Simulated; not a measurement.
A structure of TiSe2 on CaF2-ML (TiSe2 octahedral (1T); facing atoms over hollows or bridges; CaF2-ML a predicted or substrate-bound sheet, here free; layers strained to one cell) off equilibrium:

```yaml
crystal:
  lattice:
    - [3.59184, 0.00000, 0.00000]
    - [-1.79592, 3.11062, 0.00000]
    - [0.00000, 0.00000, 26.10000]
  atoms:
    - { symbol: F, position: [0.66667, 0.33333, 0.34483] }
    - { symbol: Ca, position: [0.00000, 0.00000, 0.38123] }
    - { symbol: F, position: [0.33333, 0.66667, 0.41762] }
    - { symbol: Se, position: [0.66667, 0.33333, 0.53640] }
    - { symbol: Ti, position: [0.00000, 0.00000, 0.59579] }
    - { symbol: Se, position: [0.33333, 0.66667, 0.65517] }
```

Calculation: PBE (plane waves to 420 eV, PAW). No spin–orbit coupling; the runs are not spin-polarised. Its k-point mesh 15×15×1, Fermi–Dirac width 0.05 eV. A dipole correction is on.

**Question.** What forces act on the atoms (eV/Å, in the order given)?

**Answer.** 
| atom | Fx | Fy | Fz |
|---|---|---|---|
| F1 | 0.000 | 0.000 | -0.089 |
| Ca2 | 0.000 | 0.000 | -0.003 |
| F3 | 0.000 | 0.000 | 0.057 |
| Se4 | 0.000 | 0.000 | 0.265 |
| Ti5 | 0.000 | 0.000 | -0.002 |
| Se6 | 0.000 | 0.000 | -0.228 |
